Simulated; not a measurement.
Consider Se vacancy in Zn(GaSe2)2 (I-4), charge state +2. The step: a nearby Se atom hops onto the vacant site (strongly reconstructed ends); the atom moves 4.06 Å along (0.54, 0.02, 0.24) of the unit cell; the moving atom starts with neighbours Ga at 2.36, Ga at 2.49; Zn at 2.52 Å and ends with Ga at 2.35, Ga at 2.48; Zn at 2.55 Å. DFT values are from the program (plane-wave PAW, 420 eV unless said) in a cell of 56 host sites, spin-restricted, static, with no finite-size correction. The charge state is imposed; whether it is stable for some Fermi level was not computed. Forms of the defect that were not tried may lie lower. For the PBE band: the saddle point's order was not checked.

| Level | Forward barrier (eV) | Cost of the band or of the saddle's single point |
|---|---|---|
| PBE, the Γ point alone, band relaxed | 1.02 | very roughly 50 core-minutes |
| PBE, a 2×2×2 k-point mesh shifted by half a step, same geometries | 1.28 | roughly 10 core-minutes |

The program is an electronic-structure code.
